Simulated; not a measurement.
Consider this model of amorphous Ta$_{28}$B$_{8}$N$_{14}$.

```xyz
50
Lattice="8.4581 -0.0060 0.0409 -0.0060 8.7123 0.0506 0.0409 0.0506 8.7265" Properties=species:S:1:pos:R:3 pbc="T T T"
Ta     0.3307     2.0006     0.4981
Ta     2.2075     6.1589     4.4710
Ta     6.2449     4.1491     0.1256
Ta     3.7437     0.8593     3.4454
Ta     6.5586     0.2823     4.4713
Ta     2.6554     6.6325     7.3957
Ta     4.4256     0.4292     6.3387
Ta     0.3743     4.6988     1.8244
Ta     8.3473     6.2097     8.5680
Ta     7.6788     6.2081     3.9015
Ta     2.8912     3.4758     3.9982
Ta     7.5864     8.1838     1.8902
Ta     1.9686     8.0896     1.2466
Ta     7.9279     7.5180     6.4013
Ta     3.3977     4.8222     1.0696
Ta     8.3364     2.4224     3.4384
Ta     5.2638     6.2312     5.7502
Ta     2.1730     3.7424     7.1758
Ta     4.8137     7.0230     2.8135
Ta     5.3969     7.1507     8.6094
Ta     7.7611     4.2734     6.1206
Ta     5.9060     1.5390     1.6932
Ta     3.2939     1.9999     0.4918
Ta     0.9373     8.6570     4.1198
Ta     5.7399     4.1156     3.2937
Ta     6.8925     1.3492     7.4389
Ta     1.6766     0.7828     6.9569
Ta     4.8809     3.2821     6.1972
B      0.8105     4.4729     4.1433
B      4.2163     8.7017     1.2597
B      3.4917     8.6079     8.3336
B      5.0405     0.7074     8.5169
B      8.3293     1.7101     5.6054
B      6.6850     5.9893     1.6578
B      6.7404     2.5122     5.0722
B      0.0513     8.5483     8.3977
N      0.3720     2.5011     6.8731
N      3.1662     2.0976     5.6111
N      3.8212     5.2334     3.1893
N      2.6288     7.7481     3.1769
N      4.6757     8.0093     4.6491
N      0.7862     0.8969     2.1853
N      3.4185     5.0916     5.9799
N      7.2131     3.2214     1.7676
N      1.7095     7.6982     5.8676
N      1.7714     3.5388     0.5566
N      4.1204     2.7563     2.3758
N      4.2586     3.6958     8.2281
N      6.6177     5.8546     7.3050
N      1.7833     6.1301     0.6818
```

Method: PBE, scalar-relativistic without spin-orbit coupling (plane waves to 420 eV, PAW). The usual formal charges leave 122 electrons over, and the cell is metallic.

The cell was made by melting and quenching with the CHGNet potential and then relaxed with DFT. N atoms were pushed apart under 1.9 Å during the dynamics, to hinder bonds among them. The hot cell started wider than the set density and was brought back towards it in steps. It is the lowest in DFT energy of 2 quenches. It is a model cell: composition and starting density were chosen by hand, and all elements were melted together. No dispersion term was used. Its density started from a set value of 14.60 and ended at 13.81 g/cm³. Cooling (nominally 300 K/ps over its main leg) ran many orders faster than in experiment, which tends to leave more defects and strain. A cell of this size samples the disorder only roughly. Volume and shape were free in the relaxation. On a 2×2×2 Γ-centred mesh force components of up to 0.40 eV/Å stay, since the relaxation ran on one k-point at (1/4, 1/4, 1/4).

Bonds are counted up to Ta-Ta 3.12 Å, Ta-B 2.49 Å, Ta-N 2.74 Å, B-B 1.97 Å, B-N 1.86 Å, N-N 1.70 Å. Ta and B are labelled cations and N the anion by the usual formal charges only, which needn't give the true sign of the charge in so metal-rich a cell. Two cations that share two anions don't count as bonded, nor two that share one unless they lie closer than Ta-Ta 3.04 Å, Ta-B 2.42 Å, B-B 1.80 Å.

Task: Give the coordination numbers, mean bond lengths and angles.

Result: 
| Quantity | Result |
|---|---|
| Mean coordination of Ta by anions | 2.68 (1 with 0, 4 with 1, 6 with 2, 11 with 3, 4 with 4, 2 with 5); 135 close contacts or bonds to cations besides |
| Mean coordination of B by anions | 0.12 (7 with 0, 1 with 1); 49 close contacts or bonds to cations besides |
| Mean coordination of N | 5.43 (8 with 5, 6 with 6) |
| Mean Ta-Ta close contact | 2.918 Å (spread 0.124 Å, 47 counted) |
| Mean Ta-N bond | 2.209 Å (spread 0.114 Å, 75 counted) |
| Mean Ta-B close contact | 2.351 Å (spread 0.068 Å, 41 counted) |
| Mean B-B bond | 1.799 Å (spread 0.045 Å, 4 counted) |
| Bond angle at Ta | mean 97.9°, spread 33.3° |
| Bond angle at B | mean 100.4°, spread 30.5° |
| Bond angle at N | mean 105.2°, spread 28.8° |

Task: What Bader charges do the atoms carry, from a run on one k-point at (1/4, 1/4, 1/4)?

Result: Means (range): Ta +1.17 e (+0.32 to +1.80), B -1.17 e (-1.53 to -0.26), N -1.68 e (-1.83 to -1.59).
| atom | charge (e) |
|---|---|
| Ta1 | +1.42 |
| Ta2 | +1.76 |
| Ta3 | +1.15 |
| Ta4 | +1.28 |
| Ta5 | +0.73 |
| Ta6 | +1.27 |
| Ta7 | +1.10 |
| Ta8 | +1.27 |
| Ta9 | +0.90 |
| Ta10 | +0.32 |
| Ta11 | +1.40 |
| Ta12 | +0.65 |
| Ta13 | +1.80 |
| Ta14 | +0.67 |
| Ta15 | +1.58 |
| Ta16 | +1.24 |
| Ta17 | +1.11 |
| Ta18 | +1.39 |
| Ta19 | +1.44 |
| Ta20 | +1.00 |
| Ta21 | +1.14 |
| Ta22 | +0.94 |
| Ta23 | +1.49 |
| Ta24 | +1.07 |
| Ta25 | +1.23 |
| Ta26 | +0.93 |
| Ta27 | +1.44 |
| Ta28 | +1.16 |
| B29 | -1.52 |
| B30 | -1.07 |
| B31 | -1.17 |
| B32 | -1.12 |
| B33 | -0.26 |
| B34 | -1.53 |
| B35 | -1.26 |
| B36 | -1.47 |
| N37 | -1.83 |
| N38 | -1.63 |
| N39 | -1.66 |
| N40 | -1.59 |
| N41 | -1.72 |
| N42 | -1.67 |
| N43 | -1.64 |
| N44 | -1.78 |
| N45 | -1.68 |
| N46 | -1.62 |
| N47 | -1.64 |
| N48 | -1.60 |
| N49 | -1.76 |
| N50 | -1.65 |
